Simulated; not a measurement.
The slab is cubic HfO2(111), 2x2 cell, 3 O-Hf-O trilayers, lowest trilayer fixed; cell 7.2 x 7.2 Å at 60°; about 8 Å thick over the host's atoms, 12 atoms held. Level of theory: PBE-D3(BJ) (plane waves to 420 eV, PAW). k mesh 2 x 2 x 1. The slab states were run without spin polarisation. No spin-orbit coupling. Results hold for this slab, coverage and mesh. All energies are electronic energies at 0 K, without vibrations. Each state was relaxed from one prepared geometry.

One TMG a cell is brought to cubic HfO2(111). Relaxed result near the molecule:

```csv
atom,x (Å),y (Å),z (Å)
O(0),8.960,1.034,8.343
O(1),5.354,0.794,8.631
O(2),3.355,4.234,8.589
O(3),7.381,4.237,8.701
Hf(7),5.341,3.096,8.131
Ga(b0),7.093,4.004,10.644
C(b1),5.107,3.177,10.608
H(b2),4.378,3.968,10.811
H(b3),4.557,2.309,10.192
H(b4),5.403,2.730,11.573
C(b5),8.327,2.598,11.277
H(b6),8.086,1.615,10.856
H(b7),9.375,2.828,11.040
H(b8),8.253,2.522,12.372
C(b9),6.952,5.817,11.405
H(b10),7.954,6.259,11.480
H(b11),6.327,6.481,10.794
H(b12),6.510,5.791,12.410
```

Q: What is the adsorption energy against the free TMG and the slab before, and how much of it is dispersion?

A: -1.25 eV (negative: bound); the D3 term gives -0.80 eV of it. Bonds to the surface: O(3)-Ga(b0) 1.98 Å, Hf(7)-C(b1) 2.49 Å.

Here TMG is trimethylgallium. The cubic phase is not the stable one at low temperature (that is monoclinic); the slab is cut from it, its cell and bottom layer are held, and the free layers may rumple. This adsorbed start lies 0.20 eV over the lowest one found with the same atoms.
